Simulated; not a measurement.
# RbVN2, response to strain

Base system: RbVN2 (space group I-42d, No. 122; a = 5.7385 Å, c = 8.1732 Å; a cell from a computed database, its experimental status unchecked). Axes: x, y, z lie along a, b, c of the conventional cell.

Strains are applied to the cell and any free atomic positions relax; under biaxial strain the out-of-plane vector relaxes too.

Level of theory: PBEsol (PAW, spin-orbit coupling left out).

Candidates:
(a) biaxial strain −1.11 %, plane normal [001], relaxed out of plane
(b) uniaxial strain ε_xx = −5.41 %
(c) biaxial strain −2.02 %, plane normal [001], relaxed out of plane
(d) biaxial strain −3.12 %, plane normal [001], relaxed out of plane
(e) biaxial strain +1.83 %, plane normal [001], relaxed out of plane

Notes on the quantities. energy relative to the base: free energy F.

**Question.** Order them by energy relative to the base, lowest first.

**Answer.** (a) biaxial strain −1.11 %, plane normal [001], relaxed out of plane (+1.3 meV/atom), (e) biaxial strain +1.83 %, plane normal [001], relaxed out of plane (+3.2 meV/atom), (c) biaxial strain −2.02 %, plane normal [001], relaxed out of plane (+4.5 meV/atom), (d) biaxial strain −3.12 %, plane normal [001], relaxed out of plane (+11 meV/atom), (b) uniaxial strain ε_xx = −5.41 % (+21 meV/atom)

Stability against distortions was not tested. Seeded moments were not kept for the base. The final runs are not spin-polarised.
